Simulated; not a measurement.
A user runs the unnamed code on Cs2CuF4 (P1, 7 atoms in the cell) and asks whether the run is sound. The aim is a self-consistent single point with DFT, PBEsol, plane waves, PAW files made with PBE.

Cell that was meant: a = 7.6953 Å, b = 7.6953 Å, c = 7.6953 Å, α = 147.40°, β = 147.40°, γ = 46.77°.

Part of the input:

Unnamed-code input:
```yaml
basis:
  ecutwfc: 420.0
kpoints:
  mp_grid: { grid: [1, 1, 1] }
hamiltonian:
  xc: pbesol
  pseudopotentials: { paw: { folder: ./paw }, kind: paw }
```

Log, with long lists cut:

```
WARN dft: RAYON_NUM_THREADS=1 ignored (pool sized by the plan → 1); use --threads N
   [... lines left out ...]
PAW frozen core: F, regenerated for the run's functional, and the local potential with it
Initial density: superposition of atomic densities (chi_scale 0.1, normalization cell, long waves kept (reshape's long-wave potential 0.22 eV rms))
Starting moments: Σ|m| = 1 μB on 1 of 7 sites
Initial wavefunctions: pseudopotential atomic-orbital guess
Eigensolver: davidson
Functional: x = pbesol(κ = 0.804, μ = 0.12345679012345678), c = pbesol(β = 0.046)
SCF iter   1: F=—  HF=-20974.651306 eV  |F-HF|=—  |Δ(HF+E_count)|=         —  Δρ=1.39e-1 (↑9.23e-2 ↓1.39e-1)  dr2=5.36e1  dr2_m=2.32e0  M=0.235 μB ∫|m|=0.262 μB  β_m=0.30  ethr=3.10e-3  ⟨swp⟩=9.0  Hψ=364  notcnv=0
all-band conjugate gradients solve this SCF's bands
preconditioner: auto → Resta (q_TF=auto, 2.425 Å⁻¹)
   [... lines left out ...]
SCF iter  13: F=—  HF=-20964.734850 eV  |F-HF|=—  |Δ(HF+E_count)|=   7.15e-7  Δρ=7.59e-6 (↑5.15e-6 ↓7.59e-6)  dr2=1.11e-7  dr2_m=9.07e-9  M=1.000 μB ∫|m|=1.034 μB  β_m=0.72  ethr=1.54e-10  ⟨swp⟩=11.0  Hψ=368  notcnv=0
SCF iter  14: F=-20964.734850 eV  HF=-20964.734850 eV  |F-HF|=1.33e-8  |Δ(HF+E_count)|=   1.96e-8  Δρ=1.71e-6 (↑1.34e-6 ↓1.71e-6)  dr2=9.77e-9  dr2_m=5.99e-10  M=1.000 μB ∫|m|=1.034 μB  ethr=1.54e-10  ⟨swp⟩=5.0  Hψ=269  notcnv=0
SCF 1 converged in 14 iterations: F = -20964.734850 eV  dr2 = 9.77e-9
no probe read this state for a lower one beside it …
Magnetization: 1.0000 μB (33.0000 up, 32.0000 down)
Absolute magnetization: 1.0308 μB (∫|ρ↑−ρ↓|, with the PAW one-centre terms)
Spin contamination: 0.0006 ħ² per cell (⟨S²⟩ above its minimum at these occupations)
   [... lines left out ...]
Free energy (F): -20964.734850 eV
Fermi energy:    5.097485 eV
   [... lines left out ...]
  atom   7  F     -0.23502782     0.31594447     0.25992304
--- Stress (GPa, compression-positive) ---
       10.154865      -0.060840      -0.360805
       -0.060841      10.024924       0.045669
       -0.360809       0.045670      -5.019771
  P = ⅓ Tr σ = 5.0533 GPa (50.533 kbar)
  The stress holds the Pulay correction. Without it, at fixed plane waves, as pw.x and ABINIT print it: P = 4.7856 GPa
```

Question: Is anything amiss in this input, and did it matter?

Answer: The run is not sound. The fault is a single k-point for a small cell that is metallic at this level (PBEsol without a U closes the gap; real copper(II) fluorides are insulators). One k-point cannot sample the Fermi surface of a small cell. To fix it, use a converged k-point mesh. The run converged in 14 iterations without an error; against the sound input the free energy rises by 295 meV/atom, the pressure goes from 0.97 to 5.05 GPa, the largest force goes from 0.836 to 0.880 eV/Å and the size of the net moment stays at 0.14 μB/atom.

The sound input it was made from differs as follows (other fixes are possible):
```diff
-  mp_grid: { grid: [1, 1, 1] }
+  mp_grid: { grid: [4, 4, 5] }
```

With that input, the run converged in 18 iterations: free energy E − TS (on the zero of these files) -20966.7968 eV; Fermi level (on the code's own zero) 6.07 eV; pressure 0.97 GPa; largest force (vector length) 0.836 eV/Å; size of the cell's spin moment 1.00 μB (DFT, PBEsol, plane waves, PAW files made with PBE).

On the sound input: the starting cell comes from a database of computed structures (which also holds hypothetical and non-ambient phases and stackings), without a prior relaxation at this level. Its atoms were displaced at random from the sites of space group no. 139. With one magnetic atom in the cell only a parallel order is possible. The unnamed code's pressure includes its estimate of the finite-basis (Pulay) stress.
